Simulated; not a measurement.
Worked example: self-consistent single point of SiO2 (P4_2/mnm, 6 atoms in the cell) in the unnamed code.

Level of theory: PBE0, PAW files made with PBE (plane waves; the unnamed code).

```
SiO2
1.0
    4.27000     0.00000     0.00000
    0.00000     4.27000     0.00000
    0.00000     0.00000     2.71692
Si O
2 4
Direct
  0.50000   0.50000   0.50000
  0.00000   0.00000   0.00000
  0.69316   0.69316   0.00000
  0.30684   0.30684   0.00000
  0.80684   0.19316   0.50000
  0.19316   0.80684   0.50000
```

Reference input (self-consistent single point, DFT, PBE0, plane waves, PAW files made with PBE): basis.ecutwfc = 420 eV; kpoints.mp_grid.grid = 5 5 8; hamiltonian.xc = pbe0; hamiltonian.pseudopotentials = {kind: paw} (the program's default PAW files); scf.occupations.method = fixed. This run's input differs from it in these lines:

```diff
@@ -26,2 +26,4 @@
     method: fixed
+  exx:
+    singularity: gygi_baldereschi
 output:
```

Output, abridged:

```
   [... inner SCF lines left out ...]
SCF 1 stopped early in 4 iterations: F = -3547.029095 eV  dr2 = 1.62e-3
Functional: x = 0.75 pbe(κ = 0.804, μ = 0.2195149727645171) + 0.25 exact, c = pbe(β = 0.06672455060314922)
Exchange kernel: α = 0.2500, full range, Gygi–Baldereschi correction, v(0) = 18844.5086 eV·Å³, q-mesh 5×5×8, nearest image of the exchange supercell L = 21.35 …
SCF 2 stopped early in 5 iterations: F = -3548.388386 eV  dr2 = 3.96e-6
hybrid outer 1: dexx = +1.449e-2 eV, tail = 3.13e-5 eV
Exchange kernel: α = 0.2500, full range, Gygi–Baldereschi correction, v(0) = 18844.5086 eV·Å³, q-mesh 5×5×8, nearest image of the exchange supercell L = 21.35 …
SCF 3 converged in 4 iterations: F = -3548.388520 eV  dr2 = 2.61e-9
hybrid outer 2: dexx = +3.493e-7 eV, tail = 1.24e-8 eV, Δε = 2.53e-3 eV (about 6.79e-5 eV left of the loop's levels), ΔF = 4.39e-4 eV/Å (tail 1.69e-4)
the search or the solves at the SCF's close seem to have found levels that the self-consistency loop had missed (the run counts 2) …
hybrid SCF converged: 2 outer / 9 inner (+4 warm-up), last move |dexx| = 3.49e-7 eV, tail = 1.24e-8 eV
Stability not checked (fock_operator)
Free energy (F): -3548.388520 eV
Frozen-core exchange: fock
Internal energy: -3548.388520 eV  (E = F + TS)
E sigma→0 (E₀):  -3548.388520 eV
Fermi energy:    7.779913 eV
--- Forces (eV/Å), atoms counted from 1 ---
   [... lines left out ...]
  atom   6  O     -0.24139592     0.24139592     0.00000000
--- Stress (GPa, compression-positive) ---
      -17.219719       0.000000       0.000000
        0.000000     -17.219719       0.000000
        0.000000       0.000000     -21.936966
  P = ⅓ Tr σ = -18.7921 GPa (-187.921 kbar)
  The stress holds the Pulay correction. Without it, at fixed plane waves, as pw.x and ABINIT print it: P = -19.1253 GPa
```

The run converged, with 13 iterations in all over 3 SCF loops. Against the reference run the pressure moves little (-18.78 to -18.79 GPa), the largest force moves little (0.342 to 0.341 eV/Å) and the gap on the mesh moves little (7.395 to 7.401 eV).

The starting cell comes from a database of computed structures (which also holds hypothetical and non-ambient phases and stackings), without a prior relaxation at this level. Its lattice was rescaled by a random factor within 2.5 % of one. With a pressure of about -19 GPa the cell is away from its equilibrium volume at this level. The unnamed code's pressure includes its estimate of the finite-basis (Pulay) stress.

Cost on one core of a shared machine: roughly 40 s.

Keys are those of the unnamed code.
